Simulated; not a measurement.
Lattice thermal conductivity of BaO (rock salt, Fm-3m) at 300 K from a three-phonon Boltzmann calculation with natural isotopes (plane waves, PAW). Reference run: PBEsol, third-order constants from a 54-atom supercell out to 5.8 Å, harmonic mesh 6×6×6, k mesh 6×6×6, scattering mesh 15×15×15. Unless called populations, κ holds the coherence term between modes besides the Boltzmann populations.

```tsv
run	highest ν (THz)	κ (W/m/K)
PBEsol, reference	11.81	2.6
LDA	12.12	[?]
PBE	11.47	2.2
```

Q: Fill in the missing entries.

A: 
- LDA, κ (W/m/K): 3.0

The PAW data sets were generated under PBE and serve the other functionals too.

The program is a first-principles code.
